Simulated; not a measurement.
Worked example: self-consistent single point of the (111) slab of Cd (cut from a parent of space group no. 194; 20 atoms in the cell)

Level of theory: revPBE, PAW files made with PBE (plane waves).

This input was run:

Input:
```yaml
# Cd
crystal:
  lattice:
    - [5.437006, 0.000000, 0.000000]
    - [2.718503, 10.221161, 0.000000]
    - [0.000000, 0.000000, 17.374200]
  atoms:
    - { symbol: Cd, position: [0.798432, 0.861469, 0.354796] }
    - { symbol: Cd, position: [0.042537, 0.373259, 0.310121] }
    - { symbol: Cd, position: [0.831256, 0.129154, 0.287783] }
    - { symbol: Cd, position: [0.253818, 0.617364, 0.332458] }
    - { symbol: Cd, position: [0.310222, 0.837890, 0.444153] }
    - { symbol: Cd, position: [0.554327, 0.349680, 0.399477] }
    - { symbol: Cd, position: [0.343046, 0.105574, 0.377140] }
    - { symbol: Cd, position: [0.765608, 0.593785, 0.421815] }
    - { symbol: Cd, position: [0.822012, 0.814310, 0.533509] }
    - { symbol: Cd, position: [0.066117, 0.326100, 0.488828] }
    - { symbol: Cd, position: [0.854836, 0.081995, 0.466491] }
    - { symbol: Cd, position: [0.277398, 0.570205, 0.511172] }
    - { symbol: Cd, position: [0.333801, 0.790730, 0.622860] }
    - { symbol: Cd, position: [0.577907, 0.302520, 0.578185] }
    - { symbol: Cd, position: [0.366626, 0.058415, 0.555847] }
    - { symbol: Cd, position: [0.789187, 0.546625, 0.600523] }
    - { symbol: Cd, position: [0.845591, 0.767151, 0.712217] }
    - { symbol: Cd, position: [0.089696, 0.278941, 0.667542] }
    - { symbol: Cd, position: [0.878416, 0.034835, 0.645204] }
    - { symbol: Cd, position: [0.300977, 0.523046, 0.689879] }
basis:
  ecutwfc: 420.0
kpoints:
  mp_grid: { grid: [4, 2, 1] }
hamiltonian:
  xc: revpbe
  pseudopotentials: { paw: { folder: ./paw }, kind: paw }
efield:
  axis: 3
  dipole_correction: true
scf:
  occupations: { method: cold, width: 0.136 }
output:
  forces: true
  eigenvalues: true
```

Log, with long lists cut:

```
WARN dft: RAYON_NUM_THREADS=1 ignored (pool sized by the plan → 1); use --threads N
Pseudopotentials: kind: paw
Pseudopotential: Cd, paw, valence charge 20
Crystal: 20 atoms, lattice volume = 965.528 Å³
Basis set: ecut = 420 eV, 18845 PW (Γ), exchange–correlation on 80×144×240 points (8 copies of the dense FFT grid, shifted against one another)
Bands: 240, of which v1, the nominal top of the filled ones, is band 200 counted from 1 (199 counted from 0)
Symmetry: 1 space group operations
Space group: P1 (ITA 1), of the structure as read, at distance tolerance 9.9e-5 Å
k-points: 6 of 8 (time reversal used)
PAW frozen core: Cd, regenerated for the run's functional, and the local potential with it
Initial density: superposition of atomic densities (neutral atoms: chi_scale 0, normalization atom)
Initial wavefunctions: pseudopotential atomic-orbital guess
Eigensolver: davidson
Functional: x = revpbe(κ = 1.245, μ = 0.2195149727645171), c = pbe(β = 0.06672455060314922)
iter 1 solved again at ethr=6.90e-4 eV; its pass at ethr=3.10e-3 eV (dr2=2.76e0 eV) is discarded
SCF iter   1: F=—  HF=-165205.160212 eV  |F-HF|=—  |Δ(HF+E_count)|=         —  Δρ=1.50e-2  dr2=2.85e0  ethr=6.90e-4  p=0.000 e·Å  D=1.44e-13 V/Å  ΔV_dip=-0.00 eV  dr2_dipole=9.66e-5  V_vac-E_F(+/−)=3.75/3.75 eV  ⟨swp⟩=4.0  Hψ=7436  notcnv=0
all-band conjugate gradients solve this SCF's bands
efield: sawtooth ramp at fractional position 0.9500 (placed from the atoms, in the widest stretch of the axis that holds none …
preconditioner: auto → LDOS
SCF iter   2: F=—  HF=-165205.057883 eV  |F-HF|=—  |Δ(HF+E_count)|=   1.02e-1  S|Δr|=    0.00e0  Δρ=1.56e-2  dr2=1.63e0  ethr=6.90e-4  p=-0.000 e·Å  D=-9.64e-6 V/Å  ΔV_dip=0.00 eV  dr2_dipole=8.34e-4  V_vac-E_F(+/−)=3.94/3.94 eV  ⟨swp⟩=2.3  Hψ=2773  [...]
   [... lines left out ...]
SCF iter  10: F=—  HF=-165204.614307 eV  |F-HF|=—  |Δ(HF+E_count)|=   1.21e-7  S|Δr|=    0.00e0  Δρ=3.15e-6  dr2=1.01e-7  ethr=2.50e-11  p=-0.000 e·Å  D=-3.13e-5 V/Å  ΔV_dip=0.00 eV  dr2_dipole=1.00e-8  V_vac-E_F(+/−)=3.92/3.92 eV  ⟨swp⟩=16.2  [...]
SCF iter  11: F=-165204.614307 eV  HF=-165204.614307 eV  |F-HF|=1.46e-10  |Δ(HF+E_count)|=   1.08e-8  S|Δr|=    0.00e0  Δρ=9.07e-7  dr2=9.17e-9  ethr=2.50e-11  p=-0.000 e·Å  D=-2.94e-5 V/Å  ΔV_dip=0.00 eV  dr2_dipole=1.41e-9  [...]
WARN: efield: at this solve's end the planar-averaged density reaches 1.36e-4 e/Å³ inside the ramp window [0.8924, 0.1076] (bound 1e-5 e/Å³) …
SCF 1 converged in 11 iterations: F = -165204.614307 eV  dr2 = 9.17e-9
SCF converged after 11 iterations
Stability not checked (fill_not_monotonic)
Free energy (F): -165204.614307 eV
Harris-Foulkes:  -165204.614307 eV  (|F-HF|=1.46e-10)
Internal energy: -165204.609527 eV  (E = F + TS)
E sigma→0 (E₀):  -165204.612714 eV
Entropy (-TS):   -0.004780 eV (-0.239 meV/atom)
Fermi energy:    4.417099 eV
Step filling:    the computed levels leave a gap of 0.0014 eV = 0.0 smearing widths
Dipole field:    D = -0.000006 V/Å  (p = -0.000034 e·Å, saw-weighted, corrected)
Work function:   Φ+ = withheld (plateau slope 1.2e-2 eV/Å)   Φ− = withheld (plateau slope 1.2e-2 eV/Å)
Levels:          The Fermi level and band energies are counted from a zero that moves with the ramp; work functions are not
Vacuum region:   at the solve's end the planar-averaged density reaches 1.36e-4 e/Å³ inside the ramp window [0.8924, 0.1076] (bound 1e-5 e/Å³)
--- Per-component energies (eV) ---
  E_band       = -11892.541992
  E_kinetic    = 8811.550189
  E_local      = -291390.668503  (includes V_loc(G=0)·N_el)
  E_nonlocal   = 2353.643594
  E_hartree    = 141683.613141
  E_xc         = -3139.393918
  E_vxc        = -3926.021817  (∫ρ·V_xc dr)
  E_paw        = -82079.439009  (= ΣΔE_a)
  E_vpaw       = -11108.300947  (= ΣTr[D̂ρ^β])
  E_aug_tail   = 0.006720  (compensation charges beyond the density's cutoff)
  E_efield     = 0.000000  (sawtooth field / dipole correction)
  E_vefield    = 0.000000  (∫n·V_field dr)
  E_ewald      = 58557.687840
  E_core_change = -1.609580  (= ΣΔE_core)
  E_smearing   = -0.004780  (= −TS)
  E_closure    = -0.000000  (closes the sum)
  Σ components = -165204.614307   (vs F -165204.614307, Δ=0.00e0)
--- Forces (eV/Å), atoms counted from 1 ---
   [... lines left out ...]
  atom  16  Cd    -0.15760049    -0.06396480     0.20202445
  atom  17  Cd     0.08138388     0.03549276     0.14241210
  atom  18  Cd     0.00050492    -0.02695251     0.30111777
  atom  19  Cd     0.05808103     0.08412620     0.45833773
  atom  20  Cd    -0.15430369    -0.02565527     0.29102029
  max |Σ_I F_I| component: 3.53e-6 eV/Å
--- Band table (eV; the first three rows and the last of 6) ---
  k-point 0: bands = ["-98.6238", "-98.6062", "-98.5914", "-98.5835", "-98.5774", "-98.5537", "-98.5406", "-98.5348", "-98.5206", "-98.5112", "-98.5034", "-98.4825", "-98.3856", "-98.3546", "-98.2976", "-98.2921", "-98.2868", "-98.2690", "-98.2473", [...]
  k-point 1: bands = ["-98.6238", "-98.6062", "-98.5914", "-98.5835", "-98.5774", "-98.5537", "-98.5406", "-98.5348", "-98.5206", "-98.5112", "-98.5034", "-98.4825", "-98.3856", "-98.3546", "-98.2976", "-98.2921", "-98.2868", "-98.2690", "-98.2473", [...]
  k-point 2: bands = ["-98.6238", "-98.6062", "-98.5914", "-98.5835", "-98.5774", "-98.5537", "-98.5406", "-98.5348", "-98.5206", "-98.5112", "-98.5034", "-98.4825", "-98.3856", "-98.3546", "-98.2976", "-98.2921", "-98.2868", "-98.2690", "-98.2473", [...]
  k-point 5: bands = ["-98.6238", "-98.6062", "-98.5914", "-98.5835", "-98.5774", "-98.5537", "-98.5406", "-98.5348", "-98.5206", "-98.5112", "-98.5034", "-98.4825", "-98.3856", "-98.3546", "-98.2976", "-98.2921", "-98.2868", "-98.2690", "-98.2473", [...]
```

The run converged in 11 iterations.

The starting cell was generated: these elements placed on a structure prototype, without a prior relaxation; it need not be a known phase or ordering of this composition. The slab is cut from that crystal, and its faces are unrelaxed. Its lattice was rescaled in the plane by a random factor within 2.5 % of one.

Cost on one core of a shared machine: roughly 80 s.
